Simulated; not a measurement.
Ag on the Cu site (Ag_Cu) in fcc Cu (start: the Cu site; 32-site cell, 6×6×6 shifted sampling), host crystal and elements as references (Δμ(Cu) = 0.00 eV, Δμ(Ag) = 0.00 eV; Ag taken from its element, since no compound that bounds it was computed at this level; only phases computed here count, gases as isolated molecules at 0 K). Computed with PBE, PAW (plane waves to 420 eV). In charge state 0 (not spin-polarised) the formation energy is 0.48 eV. The crystal has 8.36 × 10^22 Cu sites per cm³. Reference phases: fcc Ag, fcc Cu. The relaxation kept the symmetry of the site.

Question: Estimate the equilibrium concentration at 1100 K in the dilute limit, leaving out vibrational entropy and degeneracy.

Answer: kT = 0.0948 eV; c = N exp(−E_f / kT) = 8.36 × 10^22 × exp(−5.1) ≈ 5 × 10^20 cm^-3. An error of 0.2 eV in E_f moves this by a factor of 8.
